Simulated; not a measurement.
**Hypothetical Fm-3m MoTe2, point defects**

Base system: a 12-atom supercell of MoTe2 (space group Fm-3m, No. 225; a = 6.658 Å; a hypothetical phase, not in the database extracts checked) at its relaxed geometry.

One neutral defect a cell, atoms relaxed at fixed cell. The supercells were run on a 5×5×5 k-mesh. The host was relaxed in its primitive cell on a 12×12×12 mesh, where its pressure is about zero, so the perfect supercell's -0.4 GPa comes from the coarser mesh, and pressure differences of a few tenths of a GPa mean little.

All numbers come from PBE, scalar-relativistic without spin-orbit coupling.

```tsv
change	largest displacement of a host atom from its site in the perfect cell	pressure
perfect supercell	–	-0.4 GPa
Sb on a Te site	0.28 Å	0.7 GPa
Te interstitial (started 2.60 Å from the nearest host atom)	1.46 Å	8.4 GPa
Te on a Mo site (antisite)	0.17 Å	6.6 GPa
Mo vacancy, symmetric start	0.06 Å	0.8 GPa
```

In so small a cell the defect repeats every few ångströms: this is an ordered compound, not a dilute defect. Defects with a symmetric start kept the site's symmetry and may sit on a saddle; the others started slightly shaken. All final runs are without spin polarisation. Mo4SbTe7, MoTe2, Mo4Te9 and MoTe3 have a high density of states at the Fermi level and may be magnetic at this level.
